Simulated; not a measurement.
The starting structures come from a database of crystals and need not be the phases stable at ambient conditions.

 Where the default PAW files enter, the runs use the earlier of the program's two default sets.

Given:

```
BP
1.0
    3.18832     0.00000     0.00000
    0.00000     5.29007     0.00000
    1.59416     0.00000     2.76117
B P
2 2
Direct
  0.66667   0.49959   0.66667
  0.33333   0.99959   0.33333
  0.66667   0.12541   0.66667
  0.33333   0.62541   0.33333
```

Space group of this cell: P6_3mc, wurtzite. The cell is taken as given.

Computed with r2SCAN (plane waves, PAW).

The current runs along the normal of the first two printed vectors; no spin-orbit coupling. Scaled by the factor s: the length along the current (ions clamped). Meshes 12×6×12 and 10×6 across the current in all rows.

```json
[
 {"s": "0.97", "mean pressure (GPa)": "6.1", "band gap (eV)": "?"},
 {"s": "1.00", "mean pressure (GPa)": "0.4", "band gap (eV)": "1.18"},
 {"s": "1.03", "mean pressure (GPa)": "-4.2", "band gap (eV)": "1.06"}
]
```

### Question
Take the slope of the band gap against ln s from the two given rows, extrapolate to s = 0.97, and say what the run there gives.

### Answer
Slope = (1.06 − 1.18) / ln 1.03 = -4.06 eV. The line gives 1.18 + (-4.06) × ln 0.97 = 1.30 eV. The run gives 0.97 eV, 0.33 eV under the line, 270 % of the predicted step.
